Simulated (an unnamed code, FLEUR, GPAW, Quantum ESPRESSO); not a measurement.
**One structure in several programs: YbC2 (I4/mmm, 3 atoms in the cell)**

Self-consistent single point.

```xyz
3
Lattice="-1.9079 1.9079 3.2138 1.9079 -1.9079 3.2138 1.9079 1.9079 -3.2138" Properties=species:S:1:pos:R:3 pbc="T T T"
Yb     0.0000     0.0000     0.0000
C      0.0000     0.0000     3.8442
C      0.0000     0.0000     2.5834
```

Shared settings, as the unnamed code writes them: kpoints.mp_grid.grid = 6 6 6; scf.occupations.method = fermi_dirac; scf.occupations.width = 0.01 eV. Potentials and cutoffs stand in the table.

| code | model | largest force (eV/Å) | cutoff |
|---|---|---|---|
| GPAW | LDA (Perdew-Wang 92), GPAW PAW datasets LDA (gpaw-data 1.0.1) | 1.091 | 950 eV |
| unnamed code | LDA (PW92), PAW files made with PBE | 1.074 | default |
| Quantum ESPRESSO | LDA (PZ), SSSP 1.1.2 efficiency (PBE) pseudopotentials | 1.404 | 50 Ry |
| FLEUR | LDA (Perdew-Zunger), all-electron FLAPW (FLEUR), scalar-relativistic valence | 1.234 | Kmax 4.7 1/bohr |

On the unnamed code's run: spin-orbit coupling is off. Spin polarisation is off.

The spread over the programs that give each value: largest force within 0.330 eV/Å.

FLEUR treats all electrons, but the usual bases taken here (sphere radii, linearisation, local orbitals, empty states) were not tested for convergence, so the values are no reference for the others. The same LDA comes in different parametrisations, which differ slightly. In the force vectors, Quantum ESPRESSO (by 0.313) and FLEUR (by 0.143) lie more than 0.08 eV/Å from the median of the plane-wave programs.

On the base mesh (8 8 8) the same programs gave: the unnamed code pressure -10.57 GPa; Quantum ESPRESSO pressure -11.05 GPa.

The starting cell comes from a database of computed structures (which also holds hypothetical and non-ambient phases and stackings), without a prior relaxation at this level.

Left out of this page: CP2K (on another mesh).

Keys are those of the unnamed code.
